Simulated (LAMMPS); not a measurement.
Symmetric tilt boundaries about [001] in NiAl (CsCl type) at 0 K, each the lowest of many starting structures.

Model: classical force field (static), pair style meam, file MoCoNiVFeAlCr_2nn.meam; code LAMMPS.

```tsv
rotation (°)	energy	Σ	excess volume	plane
22.6	1.03 J/m²	13	0.24 Å	(510)
53.1	1.12 J/m²	5	0.37 Å	(210)
67.4	1.12 J/m²	13	0.28 Å	(320)
73.7	1.02 J/m²	25	0.25 Å	(430)
```

Caution: for some boundaries under three starts reached the lowest energy, so a lower structure may have been missed.
